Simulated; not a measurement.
Output of an unnamed-code run (abridged):

```
WARN dft: RAYON_NUM_THREADS=1 ignored (pool sized by the plan → 1); use --threads N
Pseudopotentials: kind: paw
Pseudopotential: In, paw, valence charge 13
Pseudopotential: Cu, paw, valence charge 19
Pseudopotential: S, paw, valence charge 6
Crystal: 8 atoms, lattice volume = 179.224 Å³
Basis set: ecut = 420 eV, 3531 PW (Γ), exchange–correlation on 96×96×96 points (8 copies of the dense FFT grid, shifted against one another)
Bands: 53, of which v1, the nominal top of the filled ones, is band 44 counted from 1 (43 counted from 0)
Symmetry: 8 space group operations
Space group: I-42d (ITA 122), of the structure as read, at distance tolerance 5.6e-5 Å
k-points: 13 of 64 (time reversal used)
Initial density: superposition of atomic densities (chi_scale 0.1, normalization cell, long waves kept (reshape's long-wave potential 0.01 eV rms))
Initial wavefunctions: pseudopotential atomic-orbital guess
Eigensolver: davidson
Functional: x = pbe(κ = 0.804, μ = 0.2195149727645171), c = pbe(β = 0.06672455060314922)
SCF iter   1: F=—  HF=-28058.676627 eV  |F-HF|=—  |Δ(HF+E_count)|=         —  Δρ=4.05e-2  dr2=2.06e0  ethr=3.10e-3  ⟨swp⟩=7.5  Hψ=2842  notcnv=0
all-band conjugate gradients solve this SCF's bands
preconditioner: auto → Resta (q_TF=auto, 2.423 Å⁻¹)
SCF iter   2: F=—  HF=-28058.441733 eV  |F-HF|=—  |Δ(HF+E_count)|=   2.35e-1  Δρ=1.71e-2  dr2=4.77e-1  ethr=2.34e-3  ⟨swp⟩=2.0  Hψ=987  notcnv=0  defer=11
SCF iter   3: F=—  HF=-28058.417770 eV  |F-HF|=—  |Δ(HF+E_count)|=   2.40e-2  Δρ=1.75e-2  dr2=3.30e-1  ethr=5.42e-4  ⟨swp⟩=2.3  Hψ=1179  notcnv=0  defer=32
SCF iter   4: F=—  HF=-28058.352800 eV  |F-HF|=—  |Δ(HF+E_count)|=   6.50e-2  Δρ=2.29e-3  dr2=9.56e-3  ethr=3.75e-4  ⟨swp⟩=2.0  Hψ=995  notcnv=0  defer=37
SCF iter   5: F=—  HF=-28058.359025 eV  |F-HF|=—  |Δ(HF+E_count)|=   6.22e-3  Δρ=8.89e-4  dr2=2.22e-3  ethr=1.09e-5  ⟨swp⟩=2.0  Hψ=928  notcnv=0  defer=37
SCF iter   6: F=—  HF=-28058.360565 eV  |F-HF|=—  |Δ(HF+E_count)|=   1.54e-3  Δρ=2.01e-4  dr2=6.60e-5  ethr=2.52e-6  ⟨swp⟩=2.0  Hψ=989  notcnv=0  defer=37
SCF iter   7: F=—  HF=-28058.360600 eV  |F-HF|=—  |Δ(HF+E_count)|=   3.42e-5  Δρ=1.18e-4  dr2=2.20e-5  ethr=7.49e-8  ⟨swp⟩=2.1  Hψ=1202  notcnv=0  defer=37
SCF iter   8: F=—  HF=-28058.360647 eV  |F-HF|=—  |Δ(HF+E_count)|=   4.79e-5  Δρ=2.07e-5  dr2=8.76e-7  ethr=2.50e-8  ⟨swp⟩=2.0  Hψ=1121  notcnv=0  defer=37
SCF iter   9: F=—  HF=-28058.360648 eV  |F-HF|=—  |Δ(HF+E_count)|=   6.19e-7  Δρ=6.85e-6  dr2=9.77e-8  ethr=1.14e-10  ⟨swp⟩=11.7  Hψ=3628  notcnv=0
SCF iter  10: F=-28058.360648 eV  HF=-28058.360648 eV  |F-HF|=5.05e-9  |Δ(HF+E_count)|=   1.34e-7  Δρ=1.56e-6  dr2=5.96e-9  ethr=1.11e-10  ⟨swp⟩=6.0  Hψ=2553  notcnv=0
SCF 1 converged in 10 iterations: F = -28058.360648 eV  dr2 = 5.96e-9
SCF converged after 10 iterations
Free energy (F): -28058.360648 eV
Harris-Foulkes:  -28058.360648 eV  (|F-HF|=5.05e-9)
Internal energy: -28058.356069 eV  (E = F + TS)
E sigma→0 (E₀):  -28058.358358 eV
Entropy (-TS):   -0.004579 eV (-0.572 meV/atom)
Fermi energy:    7.361915 eV
--- Per-component energies (eV) ---
  E_band       = -1152.943838
  E_kinetic    = 1375.403393
  E_local      = -15811.440419  (includes V_loc(G=0)·N_el)
  E_nonlocal   = 2587.806563
  E_hartree    = 6734.778323
  E_xc         = -773.658420
  E_vxc        = -680.152629  (∫ρ·V_xc dr)
  E_paw        = -14493.808923  (= ΣΔE_a)
  E_vpaw       = -2094.120294  (= ΣTr[D̂ρ^β])
  E_aug_tail   = 0.002369  (compensation charges beyond the density's cutoff)
  E_ewald      = -7677.438955
  E_smearing   = -0.004579  (= −TS)
  E_closure    = -0.000000  (closes the sum)
  Σ components = -28058.360648   (vs F -28058.360648, Δ=0.00e0)
--- Forces (eV/Å), atoms counted from 1 ---
  atom   1  In     0.00000000     0.00000000     0.00000000
  atom   2  In     0.00000000    -0.00000000     0.00000000
  atom   3  Cu     0.00000000     0.00000000    -0.00000000
  atom   4  Cu     0.00000000     0.00000000    -0.00000000
  atom   5  S      0.01208358     0.00000000     0.00000000
  atom   6  S      0.00000000    -0.01208358     0.00000000
  atom   7  S     -0.01208358     0.00000000     0.00000000
  atom   8  S      0.00000000     0.01208358     0.00000000
  max |Σ_I F_I| component: 5.38e-17 eV/Å
--- Stress (GPa, compression-positive) ---
       -1.490453       0.000000       0.000000
        0.000000      -1.490453       0.000000
        0.000000       0.000000      -1.527127
  P = ⅓ Tr σ = -1.5027 GPa (-15.027 kbar)
  The stress holds the Pulay correction. Without it, at fixed plane waves, as pw.x and ABINIT print it: P = -1.5468 GPa
--- Band table (eV; the first three rows and the last of 13) ---
  k-point 0: bands = ["-104.1297", "-104.1296", "-61.5458", "-61.5457", "-61.5197", "-61.5197", "-61.5196", "-61.5196", "-7.8182", "-7.8081", "-7.8081", "-7.5586", "-7.5396", "-7.5396", "-7.4769", "-7.4737", "-7.4513", "-7.4448", "-6.5838", [...]
  k-point 1: bands = ["-104.1297", "-104.1296", "-61.5458", "-61.5457", "-61.5197", "-61.5197", "-61.5196", "-61.5196", "-7.8304", "-7.8277", "-7.7817", "-7.6000", "-7.5545", "-7.5460", "-7.4708", "-7.4650", "-7.4507", "-7.4477", "-6.2275", [...]
  k-point 2: bands = ["-104.1296", "-104.1296", "-61.5457", "-61.5457", "-61.5196", "-61.5196", "-61.5196", "-61.5196", "-7.8425", "-7.8425", "-7.7015", "-7.7015", "-7.5533", "-7.5533", "-7.4582", "-7.4582", "-7.4532", "-7.4532", "-5.5953", [...]
  k-point 12: bands = ["-104.1296", "-104.1296", "-61.5457", "-61.5457", "-61.5197", "-61.5197", "-61.5196", "-61.5196", "-7.8229", "-7.8229", "-7.7210", "-7.7210", "-7.5137", "-7.5137", "-7.4850", "-7.4850", "-7.4401", "-7.4401", "-5.8844", [...]
```

The structure:

```xyz
8
Lattice="-2.8118 2.8118 5.6671 2.8118 -2.8118 5.6671 2.8118 2.8118 -5.6671" Properties=species:S:1:pos:R:3 pbc="T T T"
In     0.0000     0.0000     5.6671
In     2.8118     0.0000     2.8336
Cu     0.0000     2.8118     2.8336
Cu     0.0000     0.0000     0.0000
S      1.5679     1.4059     7.0839
S      4.2177     1.2439    -1.4168
S      1.2439     1.4059     1.4168
S     -1.4059     1.5679     4.2503
```

**Question.** What input produced this log?

**Answer.** Other spellings and defaults could give the same log, and not every line can be read from it. The input that was run (DFT, PBE, plane waves, PAW files):

Unnamed-code input:
```yaml
# InCuS2
crystal:
  lattice:
    - [-2.81181600, 2.81181600, 5.66711500]
    - [2.81181600, -2.81181600, 5.66711500]
    - [2.81181600, 2.81181600, -5.66711500]
  atoms:
    - { symbol: In, position: [0.50000000, 0.50000000, 0.00000000] }
    - { symbol: In, position: [0.25000000, 0.75000000, 0.50000000] }
    - { symbol: Cu, position: [0.75000000, 0.25000000, 0.50000000] }
    - { symbol: Cu, position: [0.00000000, 0.00000000, 0.00000000] }
    - { symbol: S, position: [0.87500000, 0.90380000, 0.52880000] }
    - { symbol: S, position: [0.09620000, 0.62500000, 0.97120000] }
    - { symbol: S, position: [0.37500000, 0.34620000, 0.47120000] }
    - { symbol: S, position: [0.65380000, 0.12500000, 0.02880000] }
basis:
  ecutwfc: 420.0
kpoints:
  mp_grid: { grid: [4, 4, 4] }
hamiltonian:
  xc: pbe
  pseudopotentials: { paw: { folder: ./paw }, kind: paw }
scf:
  occupations: { method: gaussian, width: 0.136 }
output:
  forces: true
  eigenvalues: true
  stress: true
```

The starting cell comes from a database of computed structures (which also holds hypothetical and non-ambient phases and stackings), without a prior relaxation at this level. Its lattice was rescaled by a random factor within 2.5 % of one. Spin polarisation is off. The unnamed code's pressure includes its estimate of the finite-basis (Pulay) stress. The run gives no clean gap (levels at the Fermi energy touch, overlap or are partly filled at this smearing), which alone does not show that the compound is a metal.

The unnamed code is a first-principles code.
